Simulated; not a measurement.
Results of r²SCAN-D4 (PAW) for CsCl-type ScAg.

Numerical settings: plane-wave cutoff 500 eV, 16×16×16 k mesh, Fermi–Dirac smearing 0.1 eV, no spin polarisation, scalar-relativistic PAW data made under PBE.

Computed at the level's own relaxed cell.

Question: What does this level give for the equilibrium volume per atom and equilibrium lattice constant a?

Answer: 
* **equilibrium volume per atom**: 19.72 Å³/atom
* **equilibrium lattice constant a**: 3.404 Å

The run finds no gap.

Static lattice: no zero-point or thermal effects.
